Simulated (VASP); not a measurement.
**CaO: energy against volume**

CaO (rock salt, Fm-3m, 13.618 Å³/atom and stress up to 0.09 GPa in the relaxed cell, cube axes along x, y and z) under an equal strain ε along all three axes. PBEsol in VASP (plane waves, PAW), 600 eV, 12×12×12 Γ-centred mesh, Gaussian smearing 0.05 eV; ions are relaxed, or left where forces stay under 0.02 eV/Å, within the symmetry of each cell.

Here V stands for volume and E for E less E0.

```
volume (Å³/atom)  E less E0 (meV/atom)  pressure (GPa)
----------------  --------------------  --------------
12.429                               ?               ?
12.817                           19.74            7.90
13.015                           11.07            5.69
13.214                            4.98            3.63
13.415                            1.31            1.71
13.618                            0.00           -0.09
13.824                            0.90           -1.76
14.031                            3.87           -3.31
14.240                            8.87           -4.75
14.452                           15.75           -6.09
```

The 9 complete rows are fitted with the third-order Birch-Murnaghan form, a cubic in V^(-2/3), E against V. With u = V^(-2/3) - 0.175, the rows have u = 0.007589, 0.005733, 0.003914, 0.002122, 0.000358, -0.001389, -0.003101, -0.004787, -0.006455. Least squares gives E = 0.007 - 139.86·u + 358579·u² + 345931·u³. Residuals (row less fit): -0.008, 0.014, 0.006, -0.018, -0.003, 0.008, -0.009, 0.014, -0.008; standard error 0.015 (degrees of freedom: 5). Its minimum lies at u = 0.000195, so V0 = (0.175195)^(-3/2) = 13.64. There d²E/du² = 717600, so B0 = (4/9) × 13.64^(-7/3) × 717600 × 0.160218 = 115 GPa (the last factor turns the table's units into GPa).

What does the fit predict for E at V = 12.429, and how far is the calculated value from it?

u = 0.011370, so E = 0.007 - 139.86 × 0.011370 + 358579 × 0.011370² + 345931 × 0.011370³ = 45.281 meV/atom. The calculation gives 45.37 meV/atom, 0.089 meV/atom above the prediction (0.2 % of the range of E in the table). The row lies outside the fitted rows, so this is an extrapolation. From the scatter of the fitted rows alone, a prediction at this place has a standard error of 0.070 meV/atom, so the miss is 1.3 times that.

Other structures, which can take over under pressure, weren't tried. The same form fitted to the pressure column gives B0' = 4.4. Rows are the converged runs of the series near zero and its far end; series whose fitted rows scatter by over a few per cent of the range, as at a crossing or softening among them, aren't shown in this form.
